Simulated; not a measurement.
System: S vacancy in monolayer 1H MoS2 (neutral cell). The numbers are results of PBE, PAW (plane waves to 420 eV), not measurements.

48-site cell at the relaxed PBE lattice, the Γ point alone, smearing 0.01 eV, spin-restricted, no finite-size correction. No zero-point or tunnelling terms. The charge state is imposed; whether it is stable for some Fermi level was not computed. Forms of the defect that were not tried may lie lower.

Barriers: single points on a 2×2×1 k-point mesh through Γ at the bands' geometries (they differ from the bands' own by up to 0.06 eV, and are uncertain by about as much).

Relaxed starting cell (atoms counted from 1):

```xyz
47
Lattice="12.7386 0.0000 0.0000 -6.3693 11.0320 0.0000 0.0000 0.0000 20.0000" Properties=species:S:1:pos:R:3 pbc="T T T"
Mo     0.0391     1.8159     9.9442
Mo    -1.5906     4.5897    10.0160
Mo    -3.1945     7.3675    10.0165
Mo    -4.7814    10.1665     9.9452
Mo     3.1364     1.8161     9.9450
Mo     1.5874     4.5680     9.9808
Mo    -0.0103     7.3541    10.0086
Mo    -1.6242    10.1308     9.9814
Mo     6.3532     1.8402    10.0165
Mo     4.7656     4.5901    10.0164
Mo     3.1852     7.3542    10.0083
Mo     1.5874    10.1213    10.0082
Mo     9.5601     1.8402    10.0157
Mo     7.9569     4.5992    10.0336
Mo     6.3693     7.3673    10.0162
Mo     4.7989    10.1307     9.9804
S      0.0383     3.6131    11.5426
S     -1.5936     6.4397    11.5788
S     -3.2257     9.2660    11.5434
S      4.6935     0.9182    11.5431
S      3.1368     3.6141    11.5429
S      1.5876     6.4137    11.5534
S     -0.0256     9.2079    11.5535
S      7.9569     0.9176    11.5787
S      6.3527     3.6731    11.5849
S      4.7687     6.4401    11.5789
S      3.2007     9.2079    11.5533
S     11.2202     0.9180    11.5419
S      9.5609     3.6728    11.5848
S      7.9568     6.4513    11.5853
S      6.4000     9.2664    11.5424
S      1.5883     0.9222     8.3758
S     -0.0207     3.6615     8.4189
S     -1.6059     6.4330     8.4578
S     -3.2134     9.1914     8.4200
S      4.7647     0.9447     8.4198
S      3.1959     3.6615     8.4196
S      1.5872     6.4367     8.4457
S     -0.0063     9.1965     8.4458
S      7.9563     0.9315     8.4573
S      6.3667     3.6812     8.4667
S      4.7806     6.4330     8.4577
S      3.1806     9.1965     8.4452
S     11.1491     0.9449     8.4189
S      9.5467     3.6814     8.4661
S      7.9570     6.4350     8.4664
S      6.3888     9.1915     8.4197
```

End state 1 differs by these moves (Å; atoms that move under 0.08 Å are left out):

```json
[
 {"atom": "1", "element": "Mo", "Δx": "-0.03", "Δy": "0.02", "Δz": "0.07"},
 {"atom": "5", "element": "Mo", "Δx": "0.09", "Δy": "0.00", "Δz": "0.00"},
 {"atom": "20", "element": "S", "Δx": "-3.02", "Δy": "0.00", "Δz": "0.00"},
 {"atom": "21", "element": "S", "Δx": "0.09", "Δy": "0.00", "Δz": "0.00"},
 {"atom": "24", "element": "S", "Δx": "-0.07", "Δy": "0.00", "Δz": "-0.04"},
 {"atom": "28", "element": "S", "Δx": "-0.07", "Δy": "0.00", "Δz": "0.04"}
]
```

Question: What forward and backward barriers to end state 1 does PBE, PAW give?

Answer: forward 2.31 eV, backward 2.31 eV; at the saddle point atom 20 has neighbours Mo at 2.26, Mo at 2.72, Mo at 2.73; S at 2.59 Å. The program found a first-order saddle point.
